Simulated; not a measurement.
KCl (Fm-3m), the program with PBEsol, rigid bands: N_c = 7.40e18 cm⁻³ at 300 K and an electron conductivity mass of 0.445 mₑ.

**Question.** For 1e16 electrons per cm³ at 300 K, place the Fermi level, estimate the Seebeck coefficient of a parabolic band with constant τ, and give mobility and conductivity for τ = 50 fs.

**Answer.** The level lies k_BT ln(N_c/n) = 0.171 eV below the conduction-band minimum. S ≈ −(k_B/e)[ln(N_c/n) + 5/2] = -785 μV/K, against -783 μV/K from the full bands (mean over directions). μ = eτ/m = 198 cm²/(V·s) and σ = neμ = 0.317 S/cm. τ is assumed, not computed.

Band transport and this doping are assumed; polarons and phonon drag are left out. Spin-orbit coupling is left out.
